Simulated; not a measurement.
## fcc Ir (0 0 1) on zinc-blende BN (0 0 1) (film strained to the substrate, started from cuts of the bulks and a machine-learned relaxation)

A periodic stack without vacuum, fcc Ir (0 0 1) on zinc-blende BN (0 0 1) (film strained to the substrate, started from cuts of the bulks and a machine-learned relaxation): substrate slab B35N40, film Ir24, surface cells [[-3, -1], [-1, -2]] and [[2, 0], [2, 2]], film strained by +4.7 and +4.7 %, outermost planes N/N and Ir/Ir as cut, which need not be the usual terminations and can put a slab off its formula.

The start was prepared with a machine-learned potential, and the result is one local minimum, with the in-plane cell held and forces under 0.04 eV/Å; the film can end far from its bulk form.

Level of theory: PBE (plane waves to 420 eV, PAW). No spin–orbit coupling; the runs are not spin-polarised; PBE gaps are too small against experiment. Its k-point mesh 5×5×1, Fermi–Dirac width 0.05 eV.

| Quantity | Result |
|---|---|
| interface area | 32.8 Å² |
| period | 25.38 Å |
| gaps between the outermost planes at the two interfaces | 1.49 and 1.49 Å |
| Ir–N contacts across the interfaces within 1.22 times the sum of covalent radii | 12, mean 1.98 Å |
| hole barrier (PBE) | 0.92 eV |
| electron barrier (PBE) | 3.55 eV |

```
Ir24B35N40
1.0
    5.73125     0.00006    -0.04216
    0.00004     5.73135     0.02129
   -1.52691    -0.66787    25.38851
B N Ir
35 40 24
Direct
  0.82973   0.64018   0.13799
  0.43206   0.83847   0.13800
  0.63087   0.23931   0.13791
  0.23203   0.43884   0.13818
  0.02983   0.03986   0.13818
  0.91360   0.33544   0.06600
  0.50977   0.52893   0.06509
  0.70828   0.93516   0.06508
  0.30513   0.12880   0.06603
  0.10964   0.73226   0.06694
  0.87372   0.65368   0.28090
  0.47354   0.85358   0.28090
  0.67370   0.25358   0.28094
  0.27371   0.45353   0.28087
  0.07367   0.05366   0.28090
  0.95217   0.34679   0.20948
  0.55239   0.54632   0.20956
  0.75224   0.94663   0.20956
  0.35241   0.14615   0.20948
  0.15226   0.74646   0.20940
  0.91646   0.66792   0.42390
  0.51559   0.86673   0.42382
  0.71690   0.26897   0.42362
  0.31728   0.46906   0.42381
  0.11589   0.06675   0.42362
  0.99537   0.36087   0.35232
  0.59518   0.56081   0.35224
  0.79472   0.96063   0.35233
  0.39506   0.16075   0.35240
  0.19487   0.76067   0.35224
  0.04126   0.37083   0.49577
  0.64136   0.57591   0.49673
  0.83469   0.97937   0.49579
  0.43774   0.17504   0.49486
  0.23515   0.77442   0.49674
  0.71952   0.43601   0.10225
  0.32257   0.63419   0.10266
  0.52089   0.03549   0.10227
  0.12039   0.23583   0.10294
  0.91806   0.83740   0.10265
  0.59877   0.72865   0.03104
  0.19731   0.92408   0.03353
  0.38879   0.32501   0.03251
  0.00191   0.53378   0.03352
  0.80973   0.13255   0.03248
  0.76307   0.45015   0.24525
  0.36289   0.64994   0.24518
  0.56292   0.04993   0.24524
  0.16298   0.25002   0.24516
  0.96308   0.85014   0.24519
  0.64167   0.74291   0.17396
  0.24163   0.94263   0.17367
  0.44206   0.34242   0.17390
  0.04151   0.54316   0.17367
  0.84123   0.14341   0.17391
  0.80619   0.46472   0.38790
  0.40569   0.66431   0.38784
  0.60550   0.06427   0.38813
  0.20603   0.26437   0.38813
  0.00520   0.86388   0.38790
  0.68422   0.75725   0.31657
  0.28425   0.95727   0.31662
  0.48444   0.35709   0.31662
  0.08449   0.55709   0.31656
  0.88438   0.15717   0.31664
  0.85168   0.46769   0.52931
  0.44845   0.67859   0.53079
  0.64298   0.08091   0.52828
  0.25253   0.27606   0.52826
  0.04425   0.88893   0.52932
  0.72688   0.77079   0.45956
  0.32544   0.96917   0.45916
  0.52861   0.37370   0.45914
  0.12738   0.57216   0.45954
  0.92695   0.17137   0.45885
  0.25255   0.68707   0.67230
  0.72937   0.69851   0.67231
  0.25005   0.19161   0.66862
  0.72948   0.19334   0.66862
  0.99644   0.91840   0.60327
  0.52878   0.91968   0.58939
  0.94411   0.45322   0.60325
  0.40336   0.44911   0.58939
  0.27678   0.70641   0.81681
  0.79164   0.70806   0.81681
  0.28006   0.20112   0.81849
  0.78938   0.21354   0.81849
  0.00605   0.95453   0.74330
  0.51187   0.95747   0.74498
  0.01841   0.44529   0.74330
  0.51348   0.44265   0.74500
  0.34626   0.78540   0.97239
  0.81623   0.65989   0.97243
  0.34422   0.24769   0.95856
  0.80928   0.19526   0.95852
  0.05632   0.95451   0.89320
  0.55023   0.95305   0.88946
  0.05798   0.47508   0.89318
  0.56169   0.47619   0.88948
```
